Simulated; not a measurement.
Start from CsPbCl₃ in the cubic perovskite structure (space group Pm-3m, No. 221).

Space group Pm-3m (No. 221); a = b = c = 5.619 Å, α = β = γ = 90.00°

| atom | site | symmetry | x | y | z |
|---|---|---|---|---|---|
| Cs | 1a | m-3m | 0.0000 | 0.0000 | 0.0000 |
| Pb | 1b | m-3m | 0.5000 | 0.5000 | 0.5000 |
| Cl | 3c | 4/mm.m | 0.0000 | 0.5000 | 0.5000 |

All numbers come from Kohn–Sham DFT with the PBEsol functional, run with PAW and 420 eV plane waves, spin-orbit coupling left out, earlier PAW set.

Base values:

The pressure is 0.00 GPa. The hole mass is 0.18 mₑ (at R).

Perturbation: the cell is scaled by 1.0177 in all directions, atoms relaxed at fixed cell.

Q: How does this affect the pressure, mean gap deformation potential ΔEg/Δln V and hole mass?

A: The pressure goes from zero to -1.16 GPa; the mean gap deformation potential ΔEg/Δln V comes out as +4.1 eV; the hole mass (principal values) goes from 0.18 mₑ (at R) to 0.20 mₑ (at R).

Spin-orbit coupling, missing from the scalar runs, can matter with Pb. The cells carry an imposed strain or load. Effective masses come from finite differences of ±0.01 Å⁻¹. One number stands for values within 4 % of each other. Stability against distortions was not tested. Many cubic perovskites are stable only at high temperature; tilts and polar distortions were not tested. This is not the structure that CsPbCl3 has at room temperature and ambient pressure.
